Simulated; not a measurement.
System: rock-salt PrS. Method: PBE-D3(BJ) (PAW).

Numerical settings: plane-wave cutoff 500 eV, spin-polarised start, scalar-relativistic PAW data made under PBE.

Computed at the level's own relaxed cell.

Estimate the equilibrium volume per atom and equilibrium lattice constant a that the calculation returns.


equilibrium volume per atom: 23.02 Å³/atom
equilibrium lattice constant a: 5.689 Å

Note: the magnetic order was assumed, not searched for or taken from measurement; the 4f shell is treated without U or exact exchange, so its levels and filling can be wrong.

Spin–orbit coupling is not included.

Static lattice: no zero-point or thermal effects.

Computing time: very roughly 90 core-seconds.
